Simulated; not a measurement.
## A computed series for CaS: response to strain

Consider CaS in the rock salt structure (space group Fm-3m, No. 225; a = 5.712 Å).

Strains are applied to the cell and any free atomic positions relax.

All numbers come from PBE/PAW, no spin-orbit coupling.

```
change                     pressure  width of the top valence band  band gap  volume per atom
------------------------  ---------  -----------------------------  --------  ---------------
base                      -0.01 GPa                        1.53 eV   2.38 eV         23.30 Å³
isotropic strain −3.00 %   6.27 GPa                        1.72 eV   2.15 eV         21.26 Å³
isotropic strain −2.50 %   5.05 GPa                        1.69 eV   2.20 eV         21.59 Å³
isotropic strain −2.00 %   3.90 GPa                        1.65 eV   2.24 eV         21.93 Å³
isotropic strain −1.50 %   2.83 GPa                        1.62 eV   2.28 eV         22.26 Å³
isotropic strain −0.50 %   0.88 GPa                        1.56 eV   2.35 eV         22.95 Å³
isotropic strain +0.50 %  -0.83 GPa                        1.50 eV   2.41 eV         23.65 Å³
isotropic strain +1.00 %  -1.61 GPa                        1.47 eV   2.44 eV         24.00 Å³
isotropic strain +1.50 %  -2.33 GPa                        1.44 eV   2.47 eV         24.36 Å³
isotropic strain +2.50 %  -3.63 GPa                        1.39 eV   2.52 eV         25.09 Å³
```

Whether these cells are dynamically stable was not tested.
